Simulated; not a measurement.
MgB4 (Pnma, No. 62)

Method: HSE06 (PAW).

Run with plane-wave cutoff 500 eV, 4×6×4 k mesh (along the axes of the cell as run), gaussian smearing 0.02 eV, scalar-relativistic PAW data made under PBE.

Cell (relaxed with r²SCAN):

```cif
data_B16Mg4
_chemical_formula_sum 'Mg4 B16'
_space_group_name_H-M_alt 'P 1'
_space_group_IT_number 1
_cell_length_a 5.48351
_cell_length_b 4.37975
_cell_length_c 7.39800
_cell_angle_alpha 90.000
_cell_angle_beta 90.000
_cell_angle_gamma 90.000
loop_
_space_group_symop_operation_xyz
  'x, y, z'
loop_
_atom_site_label
_atom_site_type_symbol
_atom_site_fract_x
_atom_site_fract_y
_atom_site_fract_z
_atom_site_occupancy
Mg1 Mg 0.45695 0.75000 0.63863 1
Mg2 Mg 0.54305 0.25000 0.36137 1
Mg3 Mg 0.04305 0.25000 0.13863 1
Mg4 Mg 0.95695 0.75000 0.86137 1
B1 B 0.77857 0.75000 0.15235 1
B2 B 0.22143 0.25000 0.84765 1
B3 B 0.72143 0.25000 0.65235 1
B4 B 0.27857 0.75000 0.34765 1
B5 B 0.94780 0.75000 0.35222 1
B6 B 0.05220 0.25000 0.64778 1
B7 B 0.55220 0.25000 0.85222 1
B8 B 0.44780 0.75000 0.14778 1
B9 B 0.36720 0.94190 0.93721 1
B10 B 0.63280 0.05810 0.06279 1
B11 B 0.13280 0.05810 0.43721 1
B12 B 0.86720 0.94190 0.56279 1
B13 B 0.86720 0.55810 0.56279 1
B14 B 0.13280 0.44190 0.43721 1
B15 B 0.63280 0.44190 0.06279 1
B16 B 0.36720 0.55810 0.93721 1
```

```json
{
  "band_gap": "0.72 eV (on the SCF k mesh)"
}
```

Note: cell and atoms aren't relaxed at this level (largest force component 0.07 eV/Å, pressure -1.0 GPa).

Static lattice: no zero-point or thermal effects.
